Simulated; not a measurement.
# Functionals side by side, with their cost (level): a (100) slab of CdS (cut from a parent of space group no. 186; 12 atoms in the cell)

Cell: a = 4.1559 Å, b = 6.7586 Å, c = 19.6275 Å, α = 90.00°, β = 90.00°, γ = 90.00°.

Program: an electronic-structure code, PAW files; each row names its functional.

Base settings: basis.ecutwfc = 420 eV; kpoints.mp_grid.grid = 6 4 1; hamiltonian.xc = pbe; hamiltonian.pseudopotentials = {kind: paw} (the program's default PAW files); scf.occupations.method = fermi_dirac; scf.occupations.width = 0.1 eV.

Differences are taken from r2SCAN (basis.ecutwfc: 420 eV → 500 eV), a reference of convenience: it is no measurement, and no ranking of the functionals follows. Where a row names another cutoff or potentials, its difference holds that change too.

Core times come from one kind of shared machine and are given to one figure; runs under 30 s give none.

The starting cell comes from a database of computed structures (which also holds hypothetical and non-ambient phases and stackings), without a prior relaxation at this level. The slab is cut from that crystal, and its faces are unrelaxed. Its lattice was rescaled in the plane by a random factor within 2.5 % of one. Spin polarisation is off, though cut faces can carry moments; the slab shows no gap. In the base run, forces exceed 1 eV/Å.

```tsv
level	largest difference in the force on any atom (eV/Å)	core time / reference (rough)
LDA (PW92)	0.325	0.4
PBEsol	0.155	0.4
RPBE	0.459	0.4
revPBE	0.405	0.4
BLYP	0.654	0.4
PBE	0.295	0.4
r2SCAN (basis.ecutwfc: 420 eV → 500 eV)	0.000	1
```

Keys are those of the program.
